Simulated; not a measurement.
Band structure of Sc (P1, 4 atoms in the cell).

```
Sc
1.0
    3.29985     0.00000     0.00000
   -1.64993     2.85775     0.00000
    0.00000     0.00000    10.61729
Sc
4
Direct
  0.98893   0.98007   0.00224
  0.01735   0.00954   0.50083
  0.35750   0.70840   0.24423
  0.63623   0.30200   0.75270
```

Method: PBEsol, PAW files made with PBE (plane waves).

Settings: kpoints.mp_grid.grid = 8 8 2; hamiltonian.xc = pbesol; hamiltonian.pseudopotentials = {kind: paw} (the program's default PAW files); scf.occupations.method = cold; scf.occupations.width = 0.136 eV; kpoints.band_path.npoints = 6.

The starting cell was generated: these elements placed on a structure prototype, without a prior relaxation; it need not be a known phase or ordering of this composition. Its atoms were displaced at random from the sites of space group no. 194.

Levels in eV from the Fermi level, bands 19 to 26:
```tsv
point	19	20	21	22	23	24	25	26
Γ	-3.66	-1.71	0.31	0.74	0.87	1.45	1.45	1.49
M	-1.22	-1.20	-0.44	-0.28	-0.25	0.25	0.72	1.13
K	-0.62	-0.45	-0.42	-0.30	-0.28	-0.15	0.24	0.48
A	-2.36	-2.34	0.30	0.46	1.26	1.41	1.53	1.54
L	-1.35	-1.30	-0.40	-0.39	0.05	0.06	0.98	1.09
H	-0.51	-0.50	-0.49	-0.44	-0.34	-0.33	0.53	0.55
```

Bands cross the Fermi level along this path, so the cell is metallic at this level.

Keys are those of the program.
